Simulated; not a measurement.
A periodic model of amorphous Pb12Si12O36: The frame is taken from the quench, at a set temperature of 300 K (mean kinetic temperature of the stretch 286 K), run with the CHGNet potential and a short-range wall. O atoms were pushed apart under 1.9 Å during the dynamics, to hinder bonds among them. The volume is set by the preparation, not predicted. It is a model cell: composition and starting density were chosen by hand, and all elements were melted together. The stretch lasted under a few ps.

```
CELL_PARAMETERS angstrom
     10.07237     0.00000     0.00000
      0.00000    10.07237     0.00000
      0.00000     0.00000    10.07237
ATOMIC_POSITIONS crystal
  Pb 0.71236 0.45202 0.71514
  Pb 0.34816 0.08368 0.90961
  Pb 0.73410 0.07391 0.11396
  Pb 0.36341 0.36384 0.66258
  Pb 0.98168 0.22089 0.84225
  Pb 0.07703 0.57868 0.43379
  Pb 0.75129 0.22238 0.43652
  Pb 0.53176 0.73610 0.75814
  Pb 0.07382 0.90439 0.26181
  Pb 0.37182 0.28019 0.24044
  Pb 0.76251 0.59955 0.21480
  Pb 0.18089 0.57121 0.99079
  Si 0.79868 0.89183 0.42299
  Si 0.50720 0.95694 0.36538
  Si 0.99723 0.90496 0.94900
  Si 0.08886 0.24542 0.45457
  Si 0.36548 0.70825 0.24116
  Si 0.87284 0.80312 0.70275
  Si 0.16292 0.77312 0.72571
  Si 0.96852 0.33822 0.18516
  Si 0.48535 0.40992 0.96877
  Si 0.62796 0.16283 0.81560
  Si 0.53668 0.50984 0.44104
  Si 0.26931 0.02715 0.57219
  O  0.51470 0.39988 0.12406
  O  0.57204 0.52211 0.87926
  O  0.75853 0.68610 0.71240
  O  0.01379 0.73082 0.66509
  O  0.22126 0.87986 0.62130
  O  0.43845 0.85664 0.25537
  O  0.83767 0.90227 0.57965
  O  0.40388 0.97865 0.49684
  O  0.20642 0.71556 0.30109
  O  0.51839 0.55234 0.60000
  O  0.52114 0.25949 0.90221
  O  0.87164 0.89348 0.83871
  O  0.18420 0.37240 0.48749
  O  0.63350 0.22652 0.66887
  O  0.25344 0.64735 0.73822
  O  0.87889 0.77121 0.35997
  O  0.01178 0.36561 0.03600
  O  0.32250 0.40184 0.94169
  O  0.36881 0.66719 0.08222
  O  0.63324 0.87542 0.43477
  O  0.98338 0.81899 0.08252
  O  0.45782 0.62130 0.34767
  O  0.55778 0.01594 0.83271
  O  0.83853 0.02695 0.34476
  O  0.06692 0.25843 0.29200
  O  0.15869 0.09521 0.47456
  O  0.69497 0.50286 0.40749
  O  0.30502 0.12912 0.69613
  O  0.81062 0.27318 0.19687
  O  0.01527 0.06238 0.99565
  O  0.94516 0.49193 0.24909
  O  0.78077 0.17461 0.88390
  O  0.13601 0.85353 0.86830
  O  0.94897 0.25893 0.53753
  O  0.46598 0.36034 0.43655
  O  0.53252 0.09756 0.28537
```

Computed with PBE-D3(BJ), scalar-relativistic without spin-orbit coupling (plane waves to 420 eV, PAW). Sampling: the zone centre alone; Fermi-Dirac width 0.02 eV; no spin polarisation.

Problem. What static pressure (without the ions' kinetic part) does the frame have on this sampling and cutoff?

Solution. -1.51 GPa

Problem. List the forces that the calculation returns.

Solution. 
```
atom     Fx     Fy     Fz
----  -----  -----  -----
Pb1    0.82   0.30  -0.47
Pb2    0.37  -0.32   0.01
Pb3    0.48   0.58   0.46
Pb4   -0.31   0.48  -0.82
Pb5    0.99   0.73   0.09
Pb6   -0.51  -0.12   0.24
Pb7   -0.64   0.68  -0.01
Pb8   -0.16  -0.16  -0.12
Pb9   -0.34   0.34   0.28
Pb10   0.66  -0.18   0.92
Pb11  -0.73   0.33  -0.04
Pb12   0.19   0.09  -0.28
Si13  -0.96   0.33   0.99
Si14  -1.22   0.09   0.57
Si15   0.39   0.92  -0.13
Si16  -1.37   0.55   0.65
Si17   0.15   0.07  -0.03
Si18  -1.97  -0.79  -0.88
Si19  -0.84   0.40  -0.11
Si20  -2.73   0.20   1.05
Si21  -0.59   0.92  -0.66
Si22   1.17  -0.59  -0.53
Si23  -0.39   0.15  -0.25
Si24   1.03  -0.54   0.48
O25    0.62   0.05   0.67
O26   -0.76  -0.90   0.76
O27    0.26   1.03   0.33
O28    0.43   0.05   0.77
O29   -0.31   0.84  -0.05
O30   -0.52   0.13  -0.03
O31    0.39   0.62   0.81
O32    0.89   0.51  -1.47
O33    1.37  -0.36  -0.66
O34    0.42  -0.13   0.16
O35    0.39  -0.54   0.08
O36    1.23  -0.30   0.61
O37    0.62  -0.35   0.42
O38   -0.51   0.17   0.05
O39    0.67  -0.86   0.57
O40    0.72  -1.17  -0.98
O41    0.73  -0.73  -1.03
O42    0.36   0.15  -0.17
O43   -0.35   0.17   1.56
O44    0.02   0.63  -1.02
O45   -0.52  -0.60  -0.46
O46   -0.32  -0.60  -0.29
O47   -0.26   0.47   0.45
O48    0.14  -0.33  -0.51
O49   -0.12  -0.26  -1.05
O50    0.21   0.51   0.05
O51   -0.22   0.09  -0.07
O52   -0.64  -0.63  -0.41
O53    1.44  -0.17  -0.29
O54    0.06  -1.14  -0.42
O55    1.47  -0.64   0.53
O56   -2.58  -0.14   0.28
O57   -0.29   0.23   0.01
O58    1.11  -0.23  -0.38
O59    0.02   0.59  -0.44
O60    0.33  -0.63   0.19
```
(forces in eV/Å)
